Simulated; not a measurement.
Starting structure for a constructed model of the (111)A surface of zinc-blende GaAs, Ga-terminated, 2x2 As adatom at H3 (bottom of the slab: 3 H on 4 bottom sites).

```xyz
36
Lattice="8.1256 0.0000 0.0000 -4.0628 7.0370 0.0000 0.0000 0.0000 29.5000" Properties=species:S:1:pos:R:3 pbc="T T T"
As     0.0000     0.0000     9.6922
As     4.0628     0.0000     9.6922
As    -2.0314     3.5185     9.6922
As     2.0314     3.5185     9.6922
Ga     2.0314     1.1728    10.5216
Ga     6.0942     1.1728    10.5216
Ga     0.0000     4.6913    10.5216
Ga     4.0628     4.6913    10.5216
As     2.0314     1.1728    13.0095
As     6.0942     1.1728    13.0095
As     0.0000     4.6913    13.0095
As     4.0628     4.6913    13.0095
Ga     0.0000     2.3457    13.8388
Ga     4.0628     2.3457    13.8388
Ga    -2.0314     5.8641    13.8388
Ga     2.0314     5.8641    13.8388
As     0.0000     2.3457    16.3268
As     4.0628     2.3457    16.3268
As    -2.0314     5.8641    16.3268
As     2.0314     5.8641    16.3268
Ga     0.0000     0.0000    17.1561
Ga     4.0628     0.0000    17.1561
Ga    -2.0314     3.5185    17.1561
Ga     2.0314     3.5185    17.1561
As     0.0000     0.0000    19.6440
As     4.0628     0.0000    19.6440
As    -2.0314     3.5185    19.6440
As     2.0314     3.5185    19.6440
Ga     2.0314     1.1728    20.4733
Ga     6.0942     1.1728    20.4733
Ga     0.0000     4.6913    20.4733
Ga     4.0628     4.6913    20.4733
H      0.0000     0.0000     8.1322
H      4.0628     0.0000     8.1322
H     -2.0314     3.5185     8.1322
As     0.0000     2.3457    21.3678
```

Computed with PBE (plane waves to 420 eV, PAW).

Slab: 36 atoms, 13.2 Å thick at the start with caps and adatoms (thin: gaps and levels are the slab's own); k 3x3x1, smearing 0.025 eV, dipole-corrected; 8 atoms held, the rest relaxed; held to the start's symmetry, so lower structures may exist; no spin, no spin-orbit, no U. Held atoms (counted from 1): 9, 10, 11, 12, 13, 14, 15, 16.

### Question
Which atoms move most when this structure relaxes, how far, and what energy is gained?

### Answer
the energy falls by 2.52 eV. In PBE it is, or lies within 0.01 eV a 1x1 cell of, the lowest of the 3 structures of its composition computed so far; subsurface sites and larger cells were not tried. Moves over a fifth of the largest (Å, atoms counted from 1):

```json
[
 {"atom": "As36", "Δx": "0.00", "Δy": "0.00", "Δz": "0.94"},
 {"atom": "Ga32", "Δx": "0.00", "Δy": "0.00", "Δz": "-0.74"},
 {"atom": "As26", "Δx": "0.00", "Δy": "0.00", "Δz": "0.56"},
 {"atom": "Ga30", "Δx": "0.24", "Δy": "0.14", "Δz": "0.23"},
 {"atom": "As4", "Δx": "0.00", "Δy": "0.00", "Δz": "-0.35"},
 {"atom": "Ga29", "Δx": "-0.23", "Δy": "0.14", "Δz": "0.23"},
 {"atom": "Ga31", "Δx": "0.00", "Δy": "-0.27", "Δz": "0.23"},
 {"atom": "Ga22", "Δx": "0.00", "Δy": "0.00", "Δz": "0.32"},
 {"atom": "H33", "Δx": "-0.03", "Δy": "0.00", "Δz": "0.21"},
 {"atom": "H35", "Δx": "-0.01", "Δy": "-0.03", "Δz": "0.21"},
 {"atom": "H34", "Δx": "0.03", "Δy": "0.01", "Δz": "0.20"}
]
```

Path of the relaxation:

| step | E − E_final (eV) |
|---|---|
| 1 | 2.521 |
| 2 | 1.697 |
| 3 | 1.040 |
| 4 | 0.535 |
| 5 | 0.204 |
| 6 | 0.013 |
| 7 | 0.001 |
| 8 | 0.000 |
